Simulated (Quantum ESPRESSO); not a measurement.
Output of a Quantum ESPRESSO run (abridged):

```
     file Zn.pz-dn-rrkjus_psl.1.0.0.UPF: wavefunction(s)  3D renormalized
     file Ni.pz-n-rrkjus_psl.1.0.0.UPF: wavefunction(s)  3D renormalized
     G-vector sticks info
     --------------------
     sticks:   dense  smooth     PW     G-vecs:    dense   smooth      PW
     Sum        4045    2713    745               169911    92769   13323

     bravais-lattice index     =            2
     lattice parameter (alat)  =      19.7946  a.u.
     unit-cell volume          =    1939.0022 (a.u.)^3
     number of atoms/cell      =           24
     number of atomic types    =            3
     number of electrons       =       240.00
     number of Kohn-Sham states=          144
     kinetic-energy cutoff     =      50.0000  Ry
     charge density cutoff     =     300.0000  Ry
     scf convergence threshold =      1.0E-11
     mixing beta               =       0.3000
     number of iterations used =            8  plain     mixing
     Exchange-correlation= LDA
                           (   1   1   0   0   0   0   0)

     crystal axes: (cart. coord. in units of alat)
               a(1) = (  -0.500000   0.000000   0.500000 )
               a(2) = (   0.000000   0.500000   0.500000 )
               a(3) = (  -0.500000   0.500000   0.000000 )

     reciprocal axes: (cart. coord. in units 2 pi/alat)
               b(1) = ( -1.000000 -1.000000  1.000000 )
               b(2) = (  1.000000  1.000000  1.000000 )
               b(3) = ( -1.000000  1.000000 -1.000000 )

     ./Zn.pz-dn-rrkjus_psl.1.0.0.UPF
     Pseudo is Ultrasoft + core correction, Zval = 12.0
     Using radial grid of 1201 points,  6 beta functions with:
     Q(r) pseudized with 0 coefficients

     ./Si.pz-n-rrkjus_psl.1.0.0.UPF
     Pseudo is Ultrasoft + core correction, Zval =  4.0
     Using radial grid of 1141 points,  6 beta functions with:
     Q(r) pseudized with 0 coefficients

     ./Ni.pz-n-rrkjus_psl.1.0.0.UPF
   [... lines left out ...]
        18        Ni     tau(  18) = (  -0.6637000   0.6637000   0.3363000  )
        19        Ni     tau(  19) = (  -0.9137000   0.5863000   0.5863000  )
        20        Ni     tau(  20) = (  -0.3363000   0.3363000   0.3363000  )
        21        Ni     tau(  21) = (  -0.9137000   0.9137000   0.9137000  )
        22        Ni     tau(  22) = (  -0.3363000   0.6637000   0.6637000  )
        23        Ni     tau(  23) = (  -0.5863000   0.5863000   0.9137000  )
        24        Ni     tau(  24) = (  -0.6637000   0.3363000   0.6637000  )

     number of k points=     4  Marzari-Vanderbilt smearing, width (Ry)=  0.0037
                       cart. coord. in units 2pi/alat
        k(    1) = (   0.0000000   0.0000000   0.0000000), wk =   0.0740741
        k(    2) = (  -0.3333333   0.3333333  -0.3333333), wk =   0.5925926
        k(    3) = (   0.0000000   0.6666667   0.0000000), wk =   0.4444444
        k(    4) = (   0.6666667  -0.0000000   0.6666667), wk =   0.8888889

     Dense  grid:   169911 G-vectors     FFT dimensions: (  80,  80,  80)

     Smooth grid:    92769 G-vectors     FFT dimensions: (  64,  64,  64)

     Initial potential from superposition of free atoms

     starting charge     239.9645, renormalised to     240.0000
     Self-consistent Calculation

     iteration #  1     ecut=    50.00 Ry     beta= 0.30
     Davidson diagonalization with overlap
     ethr =  1.00E-02,  avg # of iterations =  3.0
     Minimization algorithm failed to find Fermi energy: reverting to bisection
     Possible cause: smearing is larger than the electronic band-gap.

     total energy              =   -2621.56082746 Ry
     estimated scf accuracy    <       4.54269297 Ry

     iteration #  2     ecut=    50.00 Ry     beta= 0.30
     Davidson diagonalization with overlap
     ethr =  1.89E-03,  avg # of iterations =  3.2

     total energy              =   -2621.98301503 Ry
     estimated scf accuracy    <      12.47907029 Ry

     iteration #  3     ecut=    50.00 Ry     beta= 0.30
     Davidson diagonalization with overlap
     ethr =  1.89E-03,  avg # of iterations =  2.0

     total energy              =   -2623.21951887 Ry
     estimated scf accuracy    <       0.08455319 Ry

   [... 11 blocks of this kind left out ...]

     iteration # 15     ecut=    50.00 Ry     beta= 0.30
     Davidson diagonalization with overlap
     ethr =  9.88E-13,  avg # of iterations =  1.2

     total energy              =   -2623.25095794 Ry
     estimated scf accuracy    <          1.7E-11 Ry

     iteration # 16     ecut=    50.00 Ry     beta= 0.30
     Davidson diagonalization with overlap
     ethr =  1.00E-13,  avg # of iterations =  2.0
     End of self-consistent calculation

          k = 0.0000 0.0000 0.0000 ( 11575 PWs)   bands (ev):

     0.9771   3.4318   3.4318   3.4318   4.6581   4.8399   4.8399   4.8399
     4.8556   5.0608   5.0608   5.2898   5.2898   5.2898   5.4234   5.4378
     5.4378   5.4995   5.4995   5.4995   5.5265   5.5286   5.5286   5.5286
   [... 15 lines left out ...]

          k =-0.3333 0.3333-0.3333 ( 11567 PWs)   bands (ev):

     1.3488   2.6319   3.3878   3.3878   4.4482   4.9536   4.9896   4.9896
     5.0453   5.0453   5.1013   5.2227   5.2948   5.2948   5.3341   5.3696
     5.3696   5.4252   5.4252   5.4357   5.4418   5.4551   5.4702   5.4702
   [... 15 lines left out ...]

   [... 2 blocks of this kind left out ...]

     the Fermi energy is    13.4800 ev

!    total energy              =   -2623.25095794 Ry
     estimated scf accuracy    <          3.8E-12 Ry
     smearing contrib. (-TS)   =      -0.00051375 Ry
     internal energy E=F+TS    =   -2623.25044420 Ry

     The total energy is F=E-TS. E is the sum of the following terms:
     one-electron contribution =    -761.91103442 Ry
     hartree contribution      =     722.50854410 Ry
     xc contribution           =    -911.42576350 Ry
     ewald contribution        =   -1672.42219037 Ry

     convergence has been achieved in  16 iterations

     Forces acting on atoms (cartesian axes, Ry/au):

     atom    1 type  1   force =     0.00000000    0.00000000    0.00362896
     atom    2 type  1   force =     0.00000000    0.00000000    0.00362896
     atom    3 type  1   force =     0.00000000    0.00000000   -0.00362896
     atom    4 type  1   force =    -0.00000000   -0.00000000   -0.00362896
     atom    5 type  1   force =    -0.00000000    0.00362896   -0.00000000
     atom    6 type  1   force =     0.00000000    0.00362896    0.00000000
     atom    7 type  1   force =     0.00000000   -0.00362896    0.00000000
     atom    8 type  1   force =     0.00000000   -0.00362896    0.00000000
     atom    9 type  1   force =    -0.00362896   -0.00000000    0.00000000
     atom   10 type  1   force =    -0.00362896   -0.00000000    0.00000000
   [... lines left out ...]
     atom   12 type  1   force =     0.00362896   -0.00000000    0.00000000
     atom   13 type  2   force =    -0.00000000    0.00000000    0.00000000
     atom   14 type  2   force =     0.00000000   -0.00000000    0.00000000
     atom   15 type  2   force =     0.00000000    0.00000000   -0.00000000
     atom   16 type  2   force =    -0.00000000    0.00000000   -0.00000000
     atom   17 type  3   force =    -0.00062510   -0.00062510    0.00062510
     atom   18 type  3   force =     0.00062510   -0.00062510    0.00062510
     atom   19 type  3   force =     0.00062510    0.00062510    0.00062510
     atom   20 type  3   force =    -0.00062510    0.00062510    0.00062510
     atom   21 type  3   force =     0.00062510   -0.00062510   -0.00062510
     atom   22 type  3   force =    -0.00062510   -0.00062510   -0.00062510
     atom   23 type  3   force =    -0.00062510    0.00062510   -0.00062510
     atom   24 type  3   force =     0.00062510    0.00062510   -0.00062510

     Total force =     0.012939     Total SCF correction =     0.000010

          total   stress  (Ry/bohr**3)                   (kbar)     P=      -27.10
  -0.00018424   0.00000000   0.00000000          -27.10        0.00        0.00
   0.00000000  -0.00018424   0.00000000            0.00      -27.10        0.00
   0.00000000   0.00000000  -0.00018424            0.00        0.00      -27.10

   JOB DONE.
```

Q: Write an input that gives this output.

A: Other spellings and defaults could give the same log, and not every line can be read from it. The input that was run (DFT, LDA (PZ), plane waves, PSlibrary ultrasoft (LDA) pseudopotentials):

```fortran
&CONTROL
    calculation = 'scf'
    prefix = 'run'
    outdir = './tmp'
    pseudo_dir = './'
    tprnfor = .true.
    tstress = .true.
/
&SYSTEM
    ibrav = 2
    A = 10.4748360000
    nat = 24
    ntyp = 3
    ecutwfc = 50
    ecutrho = 300
    occupations = 'smearing'
    smearing = 'marzari-vanderbilt'
    degauss = 0.0036749
/
&ELECTRONS
    conv_thr = 1.0e-11
    mixing_beta = 0.3
/
ATOMIC_SPECIES
Zn    65.3800  Zn.pz-dn-rrkjus_psl.1.0.0.UPF
Si    28.0850  Si.pz-n-rrkjus_psl.1.0.0.UPF
Ni    58.6934  Ni.pz-n-rrkjus_psl.1.0.0.UPF
ATOMIC_POSITIONS {crystal}
Zn    0.3130500000    0.3130500000    0.6869500000
Zn    0.5630500000    0.5630500000    0.9369500000
Zn    0.6869500000    0.6869500000    0.3130500000
Zn    0.9369500000    0.9369500000    0.5630500000
Zn    0.6869500000    0.3130500000    0.3130500000
Zn    0.9369500000    0.5630500000    0.5630500000
Zn    0.3130500000    0.6869500000    0.6869500000
Zn    0.5630500000    0.9369500000    0.9369500000
Zn    0.3130500000    0.6869500000    0.3130500000
Zn    0.5630500000    0.9369500000    0.5630500000
Zn    0.6869500000    0.3130500000    0.6869500000
Zn    0.9369500000    0.5630500000    0.9369500000
Si    0.6250000000    0.1250000000    0.1250000000
Si    0.1250000000    0.1250000000    0.6250000000
Si    0.1250000000    0.6250000000    0.1250000000
Si    0.1250000000    0.1250000000    0.1250000000
Ni    0.2589000000    0.9137000000    0.9137000000
Ni    0.3363000000    0.3363000000    0.9911000000
Ni    0.9137000000    0.2589000000    0.9137000000
Ni    0.3363000000    0.3363000000    0.3363000000
Ni    0.9137000000    0.9137000000    0.9137000000
Ni    0.3363000000    0.9911000000    0.3363000000
Ni    0.9137000000    0.9137000000    0.2589000000
Ni    0.9911000000    0.3363000000    0.3363000000
K_POINTS {automatic}
3 3 3  0 0 0
```

The starting cell comes from a database of computed structures (which also holds hypothetical and non-ambient phases and stackings), without a prior relaxation at this level. Its lattice was rescaled by a random factor within 2.5 % of one. Spin polarisation is off.
